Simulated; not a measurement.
Partial pair distribution functions of a relaxed model of amorphous hafnia (Hf18O36), broadened by 0.06 Å; density 8.68 g/cm³. All values below come from PBE, scalar-relativistic without spin-orbit coupling (plane waves to 420 eV, PAW).

A CHGNet melt-quench gave the starting glass, which DFT then relaxed. O atoms were pushed apart under 1.9 Å during the dynamics, to hinder bonds among them. The hot cell started wider than the set density and was brought back towards it in steps. It is the lowest in DFT energy of 2 quenches. It is a model cell: composition and starting density were chosen by hand, and all elements were melted together. No dispersion term was used. A short ab initio anneal came between quench and relaxation. Its density started from a set value of 8.64 and ended at 8.68 g/cm³. The quench (nominally 480 K/ps over its main leg) was far faster than any real one, so the model tends to hold more defects than a real film. Values belong to this one cell and scatter from quench to quench. Volume and shape were free in the relaxation. On a 2×2×2 Γ-centred mesh force components of up to 0.15 eV/Å stay, since the relaxation ran on the zone centre alone.

| r (Å) | g Hf-O | g Hf-Hf | g O-O |
|---|---|---|---|
| 1.75 | 0.01 | 0.00 | 0.00 |
| 1.85 | 0.49 | 0.00 | 0.00 |
| 1.95 | 3.37 | 0.00 | 0.00 |
| 2.05 | 6.82 | 0.00 | 0.00 |
| 2.15 | 6.30 | 0.00 | 0.00 |
| 2.25 | 2.90 | 0.00 | 0.00 |
| 2.35 | 0.99 | 0.00 | 0.07 |
| 2.45 | 0.50 | 0.00 | 0.58 |
| 2.55 | 0.12 | 0.00 | 1.46 |
| 2.65 | 0.08 | 0.00 | 2.13 |
| 2.75 | 0.09 | 0.00 | 2.06 |
| 2.85 | 0.09 | 0.00 | 1.97 |
| 2.95 | 0.10 | 0.13 | 2.60 |
| 3.05 | 0.12 | 0.52 | 2.18 |
| 3.15 | 0.18 | 1.32 | 1.81 |
| 3.25 | 0.34 | 1.76 | 1.25 |
| 3.35 | 0.36 | 3.38 | 1.07 |
| 3.45 | 0.44 | 2.36 | 0.87 |
| 3.55 | 0.58 | 1.62 | 0.81 |
| 3.65 | 0.84 | 1.94 | 0.73 |
| 3.75 | 0.82 | 2.64 | 0.71 |
| 3.85 | 1.02 | 1.88 | 0.69 |
| 3.95 | 1.19 | 2.15 | 0.84 |
| 4.05 | 1.12 | 1.30 | 0.85 |
| 4.15 | 1.38 | 0.79 | 1.08 |
| 4.25 | 1.61 | 0.42 | 0.88 |

Within 2.58 Å each Hf has 6.00 O neighbours on average.
